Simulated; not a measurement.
Rh: transverse stress against strain

Rh (fcc, Fm-3m, 14.068 Å³/atom at rest, cube axes along x, y and z) under a strain ε along a cube axis (axis z), the other axes held. PBE in a plane-wave DFT program (PAW, default set), 420 eV, 29×29×29 Γ-centred mesh, Fermi-Dirac smearing 0.10 eV; ions are relaxed within the symmetry of each cell. Stress is positive for a compressed cell.

Here s stands for strain and y for stress xx.

| strain (%) | stress xx (GPa) |
|---|---|
| -3.00 | ? |
| -1.50 | 2.86 |
| -1.00 | 1.87 |
| -0.50 | 0.91 |
| 0.00 | 0.00 |
| 0.50 | -0.88 |
| 1.00 | -1.72 |
| 1.50 | -2.53 |

Task: Using a straight line, estimate the missing y at s = -3.00 from the other rows, showing the fit.

Result: Means: s 0, y 0.073. About the means, the sum of products is -12.570 and the sum of squares of s is 7.0000; the slope is their ratio. Least squares gives y = 0.073 - 1.7957·s. Residuals (row less fit): 0.093, 0.001, -0.061, -0.073, -0.055, 0.003, 0.091; standard error 0.076 (degrees of freedom: 5). The slope gives the elastic constant C12 = 180 ± 3 GPa. At the withheld row, y = 0.073 - 1.7957 × (-3.0) = 5.460 GPa. The calculation gives 6.11 GPa, 0.650 GPa above the prediction (7.5 % of the range of y in the table). The row lies outside the fitted rows, so this is an extrapolation. From the scatter of the fitted rows alone, a prediction at this place has a standard error of 0.119 GPa, so the miss is 5.5 times that.

One order more, fitted to all 13 runs of the series, follows each within 0.02, so the miss is the next term of a smooth law. In a metal these values are sensitive to mesh and smearing; energies are taken to zero smearing, stresses follow the free energy. Rows are the converged runs of the series near zero and its far end; series whose fitted rows scatter by over a few per cent of the range, as at a crossing or softening among them, aren't shown in this form. Most that stay on the fit to the last digits aren't either.
